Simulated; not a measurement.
Base system: Hf in the hcp (Mg type) structure (space group P6_3/mmc, No. 194; a = 3.117 Å, c = 4.950 Å; relaxed with 0.1 eV smearing). Axes: x lies along a and z along c of the hexagonal cell.

Computed with LDA, spin-orbit coupling left out.

Before the change:

| Quantity | Value |
|---|---|
| Shortest interatomic distance | 3.060 Å |

The change: the cell is stretched by 2.50 % along z with no lateral relaxation, atoms relaxed at fixed cell.

Question: What happens to the shortest interatomic distance?

Answer: The shortest interatomic distance rises by 0.0503 Å (3.060 Å → 3.111 Å).

Question: What does the calculation give for the stress after the change?

Answer: The stress (xx, yy, zz, yz, xz, xy; compression positive) is (-1.9, -1.9, -5.0, 0.0, 0.0, 0.0) GPa.

Only the stretched cell carries an imposed strain. Whether it is dynamically stable was not tested. All final runs are without spin polarisation.
